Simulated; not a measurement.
Surface energy of the (310) surface of fcc Au in its 1x1 cell, outermost plane spacing 0.66 Å in the ideal cut, worked from total energies, which count from the potentials' own zero.

Method: RPBE, at the PBE geometry (plane waves to 420 eV, PAW).

Set-up: 16 atoms, 9.9 Å thick at the start (thin: gaps and levels are the slab's own); mesh 9x6x1; 0.1 eV smearing; dipole correction on; single point; on the structure that PBE left under its start's symmetry; no spin, no spin-orbit, no U.

| quantity | value |
|---|---|
| slab, Au16 | -210613.2464 eV |
| bulk cell, Au, on the slab's in-plane mesh | -13163.4743 eV |
| area of one face | 27.326 Å² |

### Question
What surface energy follows, as the mean over the slab's two faces?

### Answer
the slab holds N = 16 bulk cells, so E(slab) − N·E(bulk) = 2.342 eV. Divided by 2A = 54.65 Å² this is 42.9 meV/Å², and with 1 eV/Å² = 16.02 J/m², γ = 0.69 J/m².
